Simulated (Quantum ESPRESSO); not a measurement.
# Worked example: self-consistent single point of YZrF7 (P2_1, 18 atoms in the cell) in Quantum ESPRESSO

Level of theory: PBEsol, SSSP 1.1.2 efficiency (PBE) pseudopotentials (plane waves; Quantum ESPRESSO 7.5).

The input file:

```fortran
&control
 calculation = 'scf',
 prefix = 'pwscf',
 outdir = './tmp/',
 pseudo_dir = './',
 tprnfor = .true.,
 tstress = .true.,
/
&system
 ibrav = -12,
 A = 5.9521040000,
 B = 5.6269140000,
 C = 8.0927194884,
 cosAC = -0.218219845942,
 nat = 18,
 ntyp = 3,
 ecutwfc = 40,
 ecutrho = 320,
 occupations = 'smearing',
 smearing = 'fd',
 degauss = 0.000734986,
 input_dft = 'pbesol',
/
&electrons
 conv_thr = 1.0e-11,
 mixing_beta = 0.3,
/
ATOMIC_SPECIES
Y     88.9058  Y_pbe_v1.uspp.F.UPF
Zr    91.2240  Zr_pbe_v1.uspp.F.UPF
F     18.9984  f_pbe_v1.4.uspp.F.UPF
ATOMIC_POSITIONS angstrom
Y     1.5003083294    4.5112094921    2.4786085189
Y     2.6858036706    1.6977524921    5.4190734811
Zr   -0.2497640271    4.4578663474    6.1172285699
Zr    4.4358760271    1.6444093474    1.7804534301
F     2.3020602710    3.4139612621    4.1315933615
F     1.8840517290    0.6005042621    3.7660886385
F     0.0261931437    0.3888760265    1.8182833269
F     4.1599188563    3.2023330265    6.0793986731
F    -0.1348876166    3.0854057536    1.9024726170
F     4.3209996166    0.2719487536    5.9952093830
F     2.8652005724    2.8595414257    1.6685432761
F     1.3209114276    0.0460844257    6.2291387239
F     1.4078358778    4.5129538354    0.1949147918
F     2.7782761222    1.6994968354    7.7027672082
F    -0.1257944454    4.4815556553    4.1326200601
F     4.3119064454    1.6680986553    3.7650619399
F     3.3086304486    5.6204430489    1.7108748517
F     0.8774815514    2.8069860489    6.1868071483
K_POINTS automatic
3 3 2  0 0 0
```

Output (repeated stretches shortened):

```
     G-vector sticks info
     --------------------
     sticks:   dense  smooth     PW     G-vecs:    dense   smooth      PW
     Sum        3049    1535    425               172499    61001    8831

     bravais-lattice index     =          -12
     lattice parameter (alat)  =      11.2478  a.u.
     unit-cell volume          =    1784.9951 (a.u.)^3
     number of atoms/cell      =           18
     number of atomic types    =            3
     number of electrons       =       144.00
     number of Kohn-Sham states=           86
     kinetic-energy cutoff     =      40.0000  Ry
     charge density cutoff     =     320.0000  Ry
     scf convergence threshold =      1.0E-11
     mixing beta               =       0.3000
     number of iterations used =            8  plain     mixing
     Exchange-correlation= PBESOL
                           (   1   4  10   8   0   0   0)

     crystal axes: (cart. coord. in units of alat)
               a(1) = (   1.000000   0.000000   0.000000 )
               a(2) = (   0.000000   0.945366   0.000000 )
               a(3) = (  -0.296700   0.000000   1.326872 )

     reciprocal axes: (cart. coord. in units 2 pi/alat)
               b(1) = (  1.000000 -0.000000  0.223609 )
               b(2) = (  0.000000  1.057792 -0.000000 )
               b(3) = (  0.000000  0.000000  0.753652 )

     ./Y_pbe_v1.uspp.F.UPF
     Pseudo is Ultrasoft + core correction, Zval = 11.0
     Using radial grid of  885 points,  6 beta functions with:
     Q(r) pseudized with  6 coefficients,  rinner =    1.200   1.200   1.200
                                                       1.200   1.200

     ./Zr_pbe_v1.uspp.F.UPF
     Pseudo is Ultrasoft + core correction, Zval = 12.0
     Using radial grid of  887 points,  6 beta functions with:
     Q(r) pseudized with  6 coefficients,  rinner =    1.200   1.200   1.200
                                                       1.200   1.200

   [... lines left out ...]
        16        F      tau(  16) = (   0.7244340   0.2802536   0.6325598  )
        17        F      tau(  17) = (   0.5558758   0.9442784   0.2874403  )
        18        F      tau(  18) = (   0.1474238   0.4715956   1.0394320  )

     number of k points=     8  Fermi-Dirac smearing, width (Ry)=  0.0007
                       cart. coord. in units 2pi/alat
        k(    1) = (   0.0000000   0.0000000   0.0000000), wk =   0.1111111
        k(    2) = (   0.0000000   0.0000000  -0.3768260), wk =   0.1111111
        k(    3) = (   0.0000000   0.3525973   0.0000000), wk =   0.2222222
        k(    4) = (   0.0000000   0.3525973  -0.3768260), wk =   0.2222222
        k(    5) = (   0.3333333   0.0000000   0.0745363), wk =   0.2222222
        k(    6) = (   0.3333333   0.0000000  -0.3022897), wk =   0.2222222
        k(    7) = (   0.3333333   0.3525973   0.0745363), wk =   0.4444444
        k(    8) = (   0.3333333   0.3525973  -0.3022897), wk =   0.4444444

     Dense  grid:   172499 G-vectors     FFT dimensions: (  72,  64,  90)

     Smooth grid:    61001 G-vectors     FFT dimensions: (  45,  48,  64)

     Initial potential from superposition of free atoms

     starting charge     143.9868, renormalised to     144.0000

     negative rho (up, down):  2.090E-01 0.000E+00
     Self-consistent Calculation

     iteration #  1     ecut=    40.00 Ry     beta= 0.30
     Davidson diagonalization with overlap
     ethr =  1.00E-02,  avg # of iterations =  2.0

     negative rho (up, down):  2.124E-01 0.000E+00

     total energy              =   -1053.79870527 Ry
     estimated scf accuracy    <       2.39857573 Ry

     iteration #  2     ecut=    40.00 Ry     beta= 0.30
     Davidson diagonalization with overlap
     ethr =  1.67E-03,  avg # of iterations =  2.0

     negative rho (up, down):  2.162E-01 0.000E+00

     total energy              =   -1054.15478886 Ry
     estimated scf accuracy    <       0.14013817 Ry

     iteration #  3     ecut=    40.00 Ry     beta= 0.30
     Davidson diagonalization with overlap
     ethr =  9.73E-05,  avg # of iterations =  7.9

     negative rho (up, down):  2.215E-01 0.000E+00

     total energy              =   -1054.17233111 Ry
     estimated scf accuracy    <       0.04958831 Ry

   [... 10 blocks of this kind left out ...]

     iteration # 14     ecut=    40.00 Ry     beta= 0.30
     Davidson diagonalization with overlap
     ethr =  1.00E-13,  avg # of iterations =  2.0

     negative rho (up, down):  2.226E-01 0.000E+00

     total energy              =   -1054.17865838 Ry
     estimated scf accuracy    <          1.2E-11 Ry

     iteration # 15     ecut=    40.00 Ry     beta= 0.30
     Davidson diagonalization with overlap
     ethr =  1.00E-13,  avg # of iterations =  1.0

     negative rho (up, down):  2.226E-01 0.000E+00
     End of self-consistent calculation

          k = 0.0000 0.0000 0.0000 (  7629 PWs)   bands (ev):

   -44.0228 -44.0227 -36.0141 -36.0034 -22.8721 -22.8716 -22.8499 -22.8388
   -22.8201 -22.8171 -18.6522 -18.5824 -18.4155 -18.3427 -18.3133 -18.3031
   -18.2126 -18.1900 -17.8796 -17.8721 -17.7793 -17.4166 -17.1950 -17.0914
   -15.6503 -15.5475 -15.3124 -15.3116 -14.8252 -14.7124  -1.8664  -1.6089
    -1.5898  -1.2746  -1.1981  -0.9866  -0.8391  -0.8201  -0.7908  -0.7478
    -0.4054  -0.2950  -0.2111  -0.1557  -0.0454   0.0613   0.1881   0.2477
     0.4363   0.4444   0.4735   0.5446   0.6535   0.6666   0.7895   0.8284
     0.8827   1.0023   1.0097   1.0579   1.0845   1.1151   1.2182   1.3864
     1.3938   1.4753   1.5924   1.6623   1.7220   1.9947   2.0177   2.1314
     8.5910   8.6100   8.8369   8.8830   9.0034   9.0129   9.8524  10.6322
    10.8851  11.2971  11.4076  11.6548  11.6987  11.7939

          k = 0.0000 0.0000-0.3768 (  7636 PWs)   bands (ev):

   -44.0228 -44.0227 -36.0142 -36.0034 -22.8733 -22.8707 -22.8403 -22.8359
   -22.8193 -22.8182 -18.7908 -18.6442 -18.4218 -18.3568 -18.3416 -18.3234
   -18.2936 -18.2126 -17.8858 -17.7944 -17.5834 -17.2022 -17.1026 -17.0839
   -15.7569 -15.5537 -15.3627 -15.3604 -14.8239 -14.7432  -1.6158  -1.6140
    -1.5441  -1.4950  -1.0837  -1.0676  -1.0069  -0.8837  -0.8368  -0.6007
    -0.3789  -0.3007  -0.1681  -0.0932   0.0715   0.1028   0.1737   0.2585
     0.3043   0.3822   0.5232   0.5669   0.6110   0.7348   0.8001   0.8225
     0.9681   0.9772   1.0268   1.1024   1.1067   1.1720   1.2586   1.3178
     1.3988   1.4200   1.4641   1.5922   1.6349   1.9759   2.0147   2.1291
     8.6025   8.6129   8.8034   8.8816   8.9907   8.9949  10.5207  10.6069
    10.6946  10.9074  11.4094  11.4620  11.6243  11.7502

   [... 6 blocks of this kind left out ...]

     the Fermi energy is     5.0736 ev

!    total energy              =   -1054.17865839 Ry
     estimated scf accuracy    <          6.5E-13 Ry
     smearing contrib. (-TS)   =       0.00000000 Ry
     internal energy E=F+TS    =   -1054.17865839 Ry

     The total energy is F=E-TS. E is the sum of the following terms:
   [... lines left out ...]
     atom    7 type  3   force =     0.00728981   -0.00552860   -0.00150248
     atom    8 type  3   force =    -0.00728981   -0.00552860    0.00150248
     atom    9 type  3   force =     0.00599274    0.00642232   -0.00062633
     atom   10 type  3   force =    -0.00599274    0.00642232    0.00062633
     atom   11 type  3   force =    -0.00790644    0.00575704   -0.00269847
     atom   12 type  3   force =     0.00790644    0.00575704    0.00269847
     atom   13 type  3   force =    -0.00059900    0.00069010    0.01022291
     atom   14 type  3   force =     0.00059900    0.00069010   -0.01022291
     atom   15 type  3   force =    -0.00185005    0.00066445   -0.01111958
     atom   16 type  3   force =     0.00185005    0.00066445    0.01111958
     atom   17 type  3   force =    -0.00370716   -0.00894141   -0.00253772
     atom   18 type  3   force =     0.00370716   -0.00894141    0.00253772

     Total force =     0.035173     Total SCF correction =     0.000002

     negative rho (up, down):  2.226E-01 0.000E+00
          total   stress  (Ry/bohr**3)                   (kbar)     P=       35.81
   0.00024006   0.00000000   0.00000195           35.31        0.00        0.29
   0.00000000   0.00024027   0.00000000            0.00       35.35        0.00
   0.00000195   0.00000000   0.00024988            0.29        0.00       36.76

   JOB DONE.
```

The run converged in 15 iterations.

The starting cell comes from a database of computed structures (which also holds hypothetical and non-ambient phases and stackings), without a prior relaxation at this level. Its lattice was rescaled by a random factor within 2.5 % of one. With a pressure of about 4 GPa the cell is away from its equilibrium volume at this level.

Cost on one core of a shared machine: roughly 5 min.
